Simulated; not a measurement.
Start of a relaxation of a bare Pd wire along [100], 9 atoms a period:

```yaml
crystal:
  lattice:
    - [15.00000, 0.00000, 0.00000]
    - [0.00000, 15.00000, 0.00000]
    - [0.00000, 0.00000, 3.94000]
  atoms:
    - { symbol: Pd, position: [0.36867, 0.36867, 0.00000] }
    - { symbol: Pd, position: [0.36867, 0.50000, 0.50000] }
    - { symbol: Pd, position: [0.36867, 0.63133, 0.00000] }
    - { symbol: Pd, position: [0.50000, 0.36867, 0.50000] }
    - { symbol: Pd, position: [0.50000, 0.50000, 0.00000] }
    - { symbol: Pd, position: [0.50000, 0.63133, 0.50000] }
    - { symbol: Pd, position: [0.63133, 0.36867, 0.00000] }
    - { symbol: Pd, position: [0.63133, 0.50000, 0.50000] }
    - { symbol: Pd, position: [0.63133, 0.63133, 0.00000] }
```

Method: PBE (plane waves to 420 eV, PAW). Mesh 1×1×16. No spin polarisation, so a magnetic state wasn't tested. Isolated but for its images some 11 Å away. An idealised model, cut from the bulk lattice. Fermi–Dirac width 0.05 eV. Atoms and the period are free.

Task: What does it relax into, and how much energy is released?

Result: The free energy falls by 2.121 eV a period.

```yaml
crystal:
  lattice:
    - [15.00000, 0.00000, 0.00000]
    - [0.00000, 15.00000, 0.00000]
    - [0.00000, 0.00000, 2.68746]
  atoms:
    - { symbol: Pd, position: [0.34518, 0.34518, 0.00000] }
    - { symbol: Pd, position: [0.34032, 0.50000, 0.50000] }
    - { symbol: Pd, position: [0.34518, 0.65482, 0.00000] }
    - { symbol: Pd, position: [0.50000, 0.34032, 0.50000] }
    - { symbol: Pd, position: [0.50000, 0.50000, 0.00000] }
    - { symbol: Pd, position: [0.50000, 0.65968, 0.50000] }
    - { symbol: Pd, position: [0.65482, 0.34518, 0.00000] }
    - { symbol: Pd, position: [0.65968, 0.50000, 0.50000] }
    - { symbol: Pd, position: [0.65482, 0.65482, 0.00000] }
```
